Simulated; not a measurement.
Consider a (110) superlattice of 7 layers of InP and 7 of HgS (both in the zinc blende type), in-plane lattice that of InP; the cell holds In7P7Hg7S7 (HgS held in this type, which need not be the stable form).

Level of theory: PBE (plane waves to 420 eV, PAW). Spin–orbit coupling is left out; with elements this heavy it can move edges by tenths of an eV. Its k-point mesh 7×5×1, Fermi–Dirac width 0.01 eV.

Q: Predict its period and gap.

A: period: 29.65 Å
in-plane lattice vector: 4.215 Å
strain of bulk HgS held on this lattice, in plane and along the normal: -0.52 and -0.60 %, then +0.56 %
PBE gap of the superlattice over the mesh and listed points off it: under 0.05 eV
